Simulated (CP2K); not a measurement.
# Energy from pressure between two volumes: KCl (I4mm, 2 atoms in the cell)

```xyz
2
Lattice="4.4344 0.0000 0.0000 2.2172 3.8403 0.0000 2.2172 1.2801 3.6206" Properties=species:S:1:pos:R:3 pbc="T T T"
K      0.0354     0.0204    -0.0289
Cl     4.4344     2.5602     1.8103
```

Level of theory: PBE, GPW, DZVP-MOLOPT-SR-GTH basis, GTH-PBE potentials (GTH_POTENTIALS) (CP2K).

Settings: CUTOFF = 1200 Ry; REL_CUTOFF = 50 Ry; SMEAR/METHOD = FERMI_DIRAC; ELECTRONIC_TEMPERATURE = 232.09 K; KPOINTS/SCHEME = MONKHORST-PACK 3 3 3; XC_FUNCTIONAL = PBE; K/BASIS_SET = DZVP-MOLOPT-SR-GTH-q9; K/POTENTIAL = GTH-PBE-q9; Cl/BASIS_SET = DZVP-MOLOPT-SR-GTH-q7; Cl/POTENTIAL = GTH-PBE-q7. This cutoff ends a ladder whose last two steps agree within 1 meV/atom.

The second cell is the first with its lattice scaled by 0.98, at the same fractional positions.

The starting cell has typed, rounded lattice constants, without a prior relaxation at this level. Its lattice was rescaled by up to half a per cent. One atom was moved a little off its site on purpose. Values carry the incompleteness of an atom-centred basis.

| cell | volume (Å³/atom) | pressure (GPa) | F less the first cell's (meV/atom) |
|---|---|---|---|
| first | 30.8282 | 1.19 | 0.00 |
| second | 29.0152 | 2.70 | ? |

Problem. Estimate the energy of the second cell from the pressures, and the bulk modulus between the two volumes.

Solution. With P = −dF/dV, the trapezoid gives ΔF ≈ −(P₁ + P₂)/2 · ΔV = −(1.945 GPa) · (-1.8130 Å³) = 22.01 meV/atom (1 eV/Å³ = 160.22 GPa). The modulus at fixed fractional positions is B = −ΔP/Δln V = 25 GPa, a mean over the interval; zero pressure lies outside it, so this is not the modulus at equilibrium. P(V) is curved, so the trapezoid lies high by about |ΔV|³·B·(1 + B′)/(12·V̄²) = 0.43 meV/atom for an assumed B′ = 4, which leaves 21.58 meV/atom. The runs gave 21.55 meV/atom, a miss of 0.03 meV/atom. Cases were kept where this miss is small, so the page shows the method and is no test of it.

Left out of this page: 15 runs of the series outside the window shown, repeating another row's setting, or not comparable.
